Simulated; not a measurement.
The starting structures come from a database of crystals and need not be the phases stable at ambient conditions.

Evanescent states of CoAgO₂ (P6_3/mmc, not sure to be the ambient phase, 8 atoms a cell, 10.9 Å³ an atom) along the normal of (111)

The numbers are results of r2SCAN (plane waves, PAW), not measurements.

No gap correction and no spin-orbit coupling; mid-gap values are interpolated between computed energies.

Energies count from the valence-band top; κ is the least over a 6×4 mesh across the current.

```
E (eV)  κ (1/Å)  where
------  -------  -----
0.04      0.116  off Γ
0.10      0.200  off Γ
0.17      0.251  off Γ
0.24      0.288  off Γ
0.32      0.317  off Γ
0.39      0.319  off Γ
0.46      0.304  off Γ
0.53      0.289  off Γ
0.59      0.271  off Γ
0.67      0.253  off Γ
0.73      0.232  off Γ
0.81      0.210  off Γ
0.88      0.184  off Γ
0.94      0.154  off Γ
1.01      0.116  off Γ
1.08      0.055  off Γ
```

Task: How thick must the barrier be to attenuate the transmission by 10^8 when the electrodes' Fermi level lies at 0.32 eV, and what attenuation does that film give at 0.39 eV?

Result: d = 8 ln 10 / (2 × 0.317) = 29.1 Å. At 0.39 eV it gives 8 × 0.319/0.317 = 8.1 decades.
